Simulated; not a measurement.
**ZnS under load (space group P6_3mc): band-edge transport data**

Given:

```
CELL_PARAMETERS angstrom
      3.76589     0.00000     0.00000
     -1.88294     3.26135     0.00000
      0.00000     0.00000     6.18359
ATOMIC_POSITIONS crystal
  Zn 0.33333 0.66667 0.00047
  Zn 0.66667 0.33333 0.50047
  S  0.33333 0.66667 0.37453
  S  0.66667 0.33333 0.87453
```

These are r2SCAN with spin-orbit coupling, rigid bands (plane waves, PAW) values and carry that method's errors. Condition of this run: hydrostatic pressure of 1 GPa (compression positive) (the target of the relaxation). Geometry: cell and atoms relaxed with PBEsol, then loaded as said.

The band gap is 2.91 eV, the electron conductivity mass (300 K, dilute) comes out as 0.22 (x), 0.22 (y), 0.190 (z) mₑ and the hole conductivity mass (300 K, dilute) is 1.00 (x), 1.00 (y), 1.49 (z) mₑ. The effective density of states N_c (300 K) is 2.5e18 cm⁻³. The effective density of states N_v (300 K) is 3.5e19 cm⁻³ and the density-of-states mass, electrons is 0.21 mₑ. The density-of-states mass, holes is 1.24 mₑ, the Seebeck coefficient, n-type 1e19 cm⁻³, 300 K comes out as -119 μV/K and the Seebeck coefficient, p-type 1e19 cm⁻³, 300 K is 358 μV/K.

Rigid bands; masses and Seebeck coefficients take one relaxation time τ for all states and one kind of carrier; polarons and phonon drag are left out. Geometry: cell and atoms relaxed with PBEsol.

ZnS under load (space group P6_3mc) is not the form stable at room temperature and pressure; it is a metastable, high-pressure, high- or low-temperature or hypothetical form.
